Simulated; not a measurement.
Seebeck coefficient (μV/K, mean over directions) of p-type AlP (F-43m) against carrier density, PBEsol, rigid bands. Computed gap 1.45 eV; densities at which minority carriers matter at this gap, or further valleys turn the trend, are left out. Conductivity mass 0.60 mₑ (harmonic mean over directions), N_v = 1.0e20 cm⁻³ at 300 K.

```json
[
 {"hole density": "1e16 cm⁻³", "300 K": "1000", "500 K": "?"},
 {"hole density": "1e17 cm⁻³", "300 K": "?", "500 K": "?"},
 {"hole density": "1e18 cm⁻³", "300 K": "603", "500 K": "666"},
 {"hole density": "3e18 cm⁻³", "300 K": "509", "500 K": "572"},
 {"hole density": "1e19 cm⁻³", "300 K": "406", "500 K": "468"},
 {"hole density": "3e19 cm⁻³", "300 K": "312", "500 K": "374"},
 {"hole density": "1e20 cm⁻³", "300 K": "214", "500 K": "273"},
 {"hole density": "3e20 cm⁻³", "300 K": "132", "500 K": "185"},
 {"hole density": "1e21 cm⁻³", "300 K": "65", "500 K": "102"}
]
```

Some entries are withheld; supply them.


- 1e16 cm⁻³, 500 K: 1063
- 1e17 cm⁻³, 300 K: 802
- 1e17 cm⁻³, 500 K: 865

Rigid bands with a gap fixed in temperature, one relaxation time for all states, no polarons or phonon drag, and whether or not such doping can be reached. Spin-orbit coupling is left out; where it splits the top of the valence band, N_v and the p-type Seebeck coefficient come out somewhat high without it.
